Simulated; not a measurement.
ZnS: response to strain

Consider ZnS in the wurtzite structure (space group P6_3mc, No. 186; a = 3.845 Å, c = 6.306 Å). Axes: x lies along a and z along c of the hexagonal cell.

Strains are applied to the cell and any free atomic positions relax; under biaxial strain the out-of-plane vector relaxes too.

Calculations: PBE, PAW, 420 eV (no SOC), earlier PAW set.

Notes on the quantities. pressure: mean of the normal stresses, compression positive; energy relative to the base: free energy F.

```csv
case,pressure,energy relative to the base,band gap
base,0.00 GPa,0 meV/atom,2.07 eV
"biaxial strain +2.28 %, plane normal [001], relaxed out of plane",-2.03 GPa,–,1.93 eV
isotropic strain −2.71 %,6.84 GPa,+32 meV/atom,2.45 eV
isotropic strain −2.62 %,6.57 GPa,+29 meV/atom,2.43 eV
isotropic strain −1.24 %,2.81 GPa,+6.3 meV/atom,2.24 eV
tensor shear ε_yz = −0.98 %,0.00 GPa,?,?
```

Q: Complete the table.

A: 
- tensor shear ε_yz = −0.98 %, energy relative to the base: +0.7 meV/atom
- tensor shear ε_yz = −0.98 %, band gap: 2.06 eV

No phonon test of stability was made.
